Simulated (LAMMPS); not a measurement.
System: a symmetric tilt boundary about [001] in Al (fcc), boundary plane (13 3 0) of one grain on (13 -3 0) of the other.

Model: classical force field (static), pair style eam/fs, file AlFe_mm.eam.fs, run in LAMMPS.

Starting crystal:

```
Al
1.0
    4.03330     0.00000     0.00000
    0.00000     4.03330     0.00000
    0.00000     0.00000     4.03330
Al
4
Direct
  0.00000   0.00000   0.00000
  0.00000   0.50000   0.50000
  0.50000   0.00000   0.50000
  0.50000   0.50000   0.00000
```

Task: Give the boundary energy (lowest found), the largest excess energy of an atom as this potential yields it.

Result: boundary energy (lowest found): 0.507 J/m²; largest excess energy of an atom: 0.30 eV.

Caution: the potential EAM-type AlFe_mm.eam.fs is made for dilute Fe in Al.
